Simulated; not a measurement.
The reference is SnS₂ in the CdI2 type structure (space group P-3m1, No. 164; layered, stacked along the Cartesian z axis).

```
CELL_PARAMETERS angstrom
      3.66069     0.00000     0.00000
     -1.83035     3.17025     0.00000
      0.00000     0.00000     5.96515
ATOMIC_POSITIONS crystal
  Sn 0.00000 0.00000 0.00000
  S  0.33333 0.66667 0.24552
  S  0.66667 0.33333 0.75448
```

All numbers come from Kohn–Sham DFT with the r2SCAN+rVV10 functional, run with PAW and 500 eV plane waves, spin-orbit coupling left out.

For the base:

| Quantity | Value |
|---|---|
| c/a ratio | 1.630 |
| Band gap | 1.76 eV |
| Density | 4.39 g/cm³ |
| Gap character | indirect, Γ → L–M (33 % along) |

Modification: Ti takes the place of Sn on all its sites; the structure is relaxed again.

### Question
Predict the new c/a ratio.

### Answer
The c/a ratio goes up by 0.0540 (1.630 → 1.683).

### Question
What happens to the valence-band top at Γ?

### Answer
The valence-band top at Γ (three highest levels, from the VBM) amounts to 0.00, 0.00, -0.15 eV.

### Question
Predict the new band gap.

### Answer
The band gap shrinks by 1.63 eV, from 1.76 eV to 0.13 eV.

### Question
Predict the new density.

### Answer
The density falls by 1.17 g/cm³, from 4.39 g/cm³ to 3.22 g/cm³.

### Question
What does the calculation give for the gap character after the change?

### Answer
The gap character goes from indirect, Γ → L–M (33 % along) to indirect, Γ → L.

No phonon test of stability was made. The final runs are not spin-polarised. The zero or small gap of TiS2 can change with the level of theory.
